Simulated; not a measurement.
The reference is Ge₂Sb₂Te₅ (space group P-3m1, No. 164; a = 4.2236 Å, c = 16.8718 Å).

All numbers come from an electronic-structure code, PBEsol, PAW, cutoff 420 eV, without spin-orbit coupling, earlier PAW set.

One change was made to it. Results:

```json
[
 {"quantity": "c/a ratio", "base": "3.995", "after": "3.972"},
 {"quantity": "density", "base": "6.54 g/cm³", "after": "6.83 g/cm³"},
 {"quantity": "shortest interatomic distance", "base": "2.948 Å", "after": "2.913 Å"},
 {"quantity": "band gap", "base": "0.14 eV", "after": "zero"}
]
```

Q: Name the change that was made.
A) pressure 2.1 GPa
B) pressure −1 GPa
C) pressure 22.5 GPa

A: A, pressure 2.1 GPa. For comparison, the c/a ratio in the other runs: pressure −1 GPa gives 4.053; pressure 22.5 GPa gives 4.525.

The mesh was chosen for an insulator and is coarse for the gapless case. With Sb and Te present, leaving out spin-orbit coupling can change the band edges. Load acts through the strain it causes; cell and atoms are relaxed under it. No phonon test of stability was made. Competing high-pressure phases were not computed. All final runs are without spin polarisation. The zero or small gap of Ge2Sb2Te5 can change with the level of theory.
